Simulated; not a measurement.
Start from B6As (space group R-3m, No. 166; a cell from a computed database, its experimental status unchecked).

```
CELL_PARAMETERS angstrom
      3.06136     1.76748     3.94798
     -3.06136     1.76748     3.94798
      0.00000    -3.53495     3.94798
ATOMIC_POSITIONS crystal
  B  0.01567 0.01567 0.32467
  B  0.98433 0.98433 0.67533
  B  0.32467 0.01567 0.01567
  B  0.67533 0.98433 0.98433
  B  0.01567 0.32467 0.01567
  B  0.98433 0.67533 0.98433
  B  0.82179 0.27260 0.82179
  B  0.17821 0.72740 0.17821
  B  0.82179 0.82179 0.27260
  B  0.17821 0.17821 0.72740
  B  0.27260 0.82179 0.82179
  B  0.72740 0.17821 0.17821
  As 0.60080 0.60080 0.60080
  As 0.39920 0.39920 0.39920
```

Cartesian axes are those of the cell as printed.

Calculations: unnamed code, PBEsol, PAW, cutoff 420 eV, scalar-relativistic without spin-orbit coupling.

Before the change:

| Item | Value |
|---|---|
| Gap character | indirect, k = (0, 0, 0.167) in the primitive reciprocal basis → L (on a 6×6×6 mesh; Γ lies only 0.004 eV below the valence maximum) |
| Smallest direct gap | 2.65 eV |
| Volume per atom | 9.16 Å³ |

Modification: compressive biaxial strain of 1.24 % in the plane normal to [001], as in epitaxy on a mismatched substrate; the out-of-plane cell vector and the atoms relax.

Question: What does the calculation give for the gap character, smallest direct gap, energy relative to the base and volume per atom after the change?

Answer: The gap character doesn't change: it stays indirect, from the equivalent mesh point near Γ → L; the smallest direct gap grows by 0.05 eV (2.65 eV → 2.70 eV); the energy rises by 4.7 meV/atom; the volume per atom decreases by 0.183 Å³, from 9.16 Å³ to 8.97 Å³.

Gaps are Kohn–Sham eigenvalue differences; semilocal functionals usually give less than the measured gap. No phonon test of stability was made.
